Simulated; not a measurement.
BaS₃ (P-42₁m, No. 113): smallest direct gap on the k points sampled by level of theory

No measured value is used here.

```json
[
 {"level (code)": "LDA+SOC", "value (eV)": "1.31", "cell (Å³/atom)": "24.60"},
 {"level (code)": "BLYP", "value (eV)": "1.57", "cell (Å³/atom)": "24.60"},
 {"level (code)": "PBEsol+SOC", "value (eV)": "1.36", "cell (Å³/atom)": "24.60"},
 {"level (code)": "r²SCAN+SOC", "value (eV)": "1.77", "cell (Å³/atom)": "24.60"},
 {"level (code)": "B3LYP (VWN-RPA form)", "value (eV)": "2.95", "cell (Å³/atom)": "24.60"},
 {"level (code)": "HSE06+SOC", "value (eV)": "2.45", "cell (Å³/atom)": "24.60"},
 {"level (code)": "PBE0", "value (eV)": "3.19", "cell (Å³/atom)": "24.60"},
 {"level (code)": "r²SCAN0", "value (eV)": "3.39", "cell (Å³/atom)": "24.60"},
 {"level (code)": "Hartree–Fock", "value (eV)": "8.96", "cell (Å³/atom)": "29.00"},
 {"level (code)": "G0W0@PBEsol", "value (eV)": "2.68 ± 0.02", "cell (Å³/atom)": "24.60"}
]
```

Computed values are for a static lattice. Spin–orbit coupling is included only where a level's name says +SOC; with heavier elements it mostly lowers gaps and can invert bands.  A ± on a computed value is a rough bar: the spread of its extrapolation, a floor set from checks against published values, or a statistical error. Values are at the measured cell; Hartree–Fock at the level's own relaxed cell. Cutoffs and k meshes differ between the levels. The program's density-functional and Hartree–Fock values are scalar-relativistic unless marked +SOC, with PAW data made under PBE.

The program is an electronic-structure code.
